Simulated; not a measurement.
The starting structures come from a database of crystals and need not be the phases stable at ambient conditions.

 Where the default PAW files enter, the runs use the earlier of the program's two default sets.

**Evanescent states of BaTe (Fm-3m, rock salt, not sure to be the ambient phase, 2 atoms a cell, 44.5 Å³ an atom) along the normal of (110)**

Calculation: r2SCAN (plane waves, PAW).

The gap is the functional's own, uncorrected, and κ follows it; spin-orbit coupling is left out. Mid-gap values are interpolated between the computed energies.

Energies count from the valence-band top; κ is the least over a 6×4 mesh across the current.

```tsv
E (eV)	κ (1/Å)	where
0.06	0.057	Γ
0.17	0.097	Γ
0.28	0.122	Γ
0.39	0.140	Γ
0.49	0.155	Γ
0.60	0.167	Γ
0.71	0.176	Γ
0.82	0.184	Γ
0.94	0.191	Γ
1.04	0.196	Γ
1.16	0.200	Γ
1.26	0.197	Γ
1.38	0.188	Γ
1.49	0.177	Γ
1.59	0.163	Γ
1.71	0.144	Γ
1.81	0.120	Γ
1.93	0.084	Γ
```

Q: How thick must the barrier be to attenuate the transmission by 10^4 when the electrodes' Fermi level lies at 1.93 eV, and what attenuation does that film give at 0.28 eV?

A: d = 4 ln 10 / (2 × 0.084) = 54.8 Å. At 0.28 eV it gives 4 × 0.122/0.084 = 5.8 decades.
